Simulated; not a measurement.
What pressure 18 GPa does to TiS2

Base system: TiS2 in the CdI2 type structure (space group P-3m1, No. 164; a = 3.4100 Å, c = 5.7407 Å; layered, stacked along the Cartesian z axis).

Modification: cell and atoms relaxed at a pressure of 18 GPa.

Level of theory: r2SCAN+rVV10, PAW, cutoff 500 eV, without spin-orbit coupling. Settings: 16×16×8 k-points, 0.05 eV Fermi–Dirac smearing.

The volume per atom shrinks by 3.98 Å³ to 15.29 Å³ and the lattice parameter a shrinks by 0.187 Å (3.410 Å → 3.223 Å). The c/a ratio shrinks by 0.102, from 1.684 to 1.582 and the shortest interatomic distance decreases by 0.073 Å, from 2.419 Å to 2.346 Å. The enthalpy H = E + PV relative to the base's energy comes out as +1.89 eV/atom and the band gap goes from 0.13 eV to zero.

Cost of the whole job for the changed cell (relaxation, final SCF and bands): about 100 core-seconds (a rough figure).

Load acts through the strain it causes; cell and atoms are relaxed under it. No phonon test of stability was made. Competing high-pressure phases were not computed. The final runs are not spin-polarised. A zero or small gap of TiS2 can be the functional's error rather than a property of the material.
